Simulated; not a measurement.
Structures of equal composition on the (111) surface of fcc Pd: a pseudomorphic layer of Ir in the host's stacking; a pseudomorphic layer of Ir in the other hollow. The slabs share one bottom face, and each structure is named by its start. These are constructed structures in small cells; real faces may alloy, dewet or reconstruct in larger ones, and not all known structures of the face are among them. Slabs of six Pd layers (about 11 Å) with the Ir layer on top, Fermi-Dirac smearing of 0.1 eV. Bottom of the slabs: a bare face, its two planes held. Relaxed from the named starts with such symmetry as they have, on meshes of like density; energies extrapolated to zero smearing; no spin-orbit coupling, no U. Spin-polarised runs, if any, are marked in brackets, and their order is one that fits the cell; the others ran without spin.

Level of theory: PBE (plane waves to 420 eV, PAW).

**Question.** Order them by energy per 1x1 cell (lowest first) at the level PBE.

**Answer.** a pseudomorphic layer of Ir in the host's stacking (0.000 eV), a pseudomorphic layer of Ir in the other hollow (0.057 eV)
